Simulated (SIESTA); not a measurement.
Troubleshooting SIESTA: a failed run on ZrSiO4 (I4_1/amd, 12 atoms in the cell). The aim is a self-consistent single point with DFT, GGA PBE, numerical atomic orbitals DZP, PseudoDojo PBE standard norm-conserving potentials (rewritten from UPF to PSML).

Cell that was meant: a = 5.5473 Å, b = 5.5473 Å, c = 5.5473 Å, α = 106.90°, β = 106.90°, γ = 114.74°.

Part of the input:

```
%endblock kgrid.MonkhorstPack
OccupationFunction           FD
ElectronicTemperature        0.05 eV
Spin                         spin-orbit
%block DM.InitSpin
  1 0.00 0.00 0.00
  2 0.00 0.00 0.00
  3 0.00 0.00 0.00
  4 0.00 0.00 0.00
  5 0.00 0.00 0.00
  6 0.00 0.00 0.00
  7 0.00 0.00 0.00
  8 0.00 0.00 0.00
  9 0.00 0.00 0.00
  10 0.00 0.00 0.00
  11 0.00 0.00 0.00
  12 0.00 0.00 0.00
%endblock DM.InitSpin

MaxSCFIterations             150
SCF.Mixer.Method             Pulay
```

Output (repeated stretches shortened):

```
reinit: Reading from file input.fdf

reinit: System Name: ZrSiO4
reinit: System Label: zrsio4

NOTE on units for spin output:
{S} is the spin magnetic moment, in units of the Bohr magneton,
assuming a g-factor for the electron spin of exactly 2.
The spin magnetic moment is then numerically equal to the charge inbalance,
in units of electrons, between the spin-up and -down channels.

Reading KB projs from Zr psml data
The PSML file does not contain lj projs
The PSML file does not contain lj projs

Stopping Program from Node:    0
Stopping Program from Node:    0
```

### Question
Read the log: what does the program object to, and what is the fix?

### Answer
The fault is spin-orbit coupling with scalar-relativistic potentials; here the program stops on it instead of giving results. To fix it, use fully relativistic potentials, or drop the coupling. The program stopped before any SCF iteration.

The sound input it was made from differs as follows (other fixes are possible):
```diff
-Spin                         spin-orbit
-%block DM.InitSpin
-  1 0.00 0.00 0.00
-  2 0.00 0.00 0.00
-  3 0.00 0.00 0.00
-  4 0.00 0.00 0.00
-  5 0.00 0.00 0.00
-  6 0.00 0.00 0.00
-  7 0.00 0.00 0.00
-  8 0.00 0.00 0.00
-  9 0.00 0.00 0.00
-  10 0.00 0.00 0.00
-  11 0.00 0.00 0.00
-  12 0.00 0.00 0.00
-%endblock DM.InitSpin
```

With that input, the run converged in 11 iterations: free energy E − TS -6599.2599 eV; top of the valence band (on the code's own zero) -7.25 eV; gap on the k-point mesh 4.43 eV; pressure 9.04 GPa; largest force (vector length) 0.691 eV/Å (DFT, GGA PBE, numerical atomic orbitals DZP, PseudoDojo PBE standard norm-conserving potentials (rewritten from UPF to PSML)).

On the sound input: the starting cell comes from a database of published, mostly measured structures (it also holds non-ambient and calculated ones), without a prior relaxation at this level. Values carry the incompleteness of an atom-centred basis. With a pressure of about 9 GPa the cell is away from its equilibrium volume at this level.
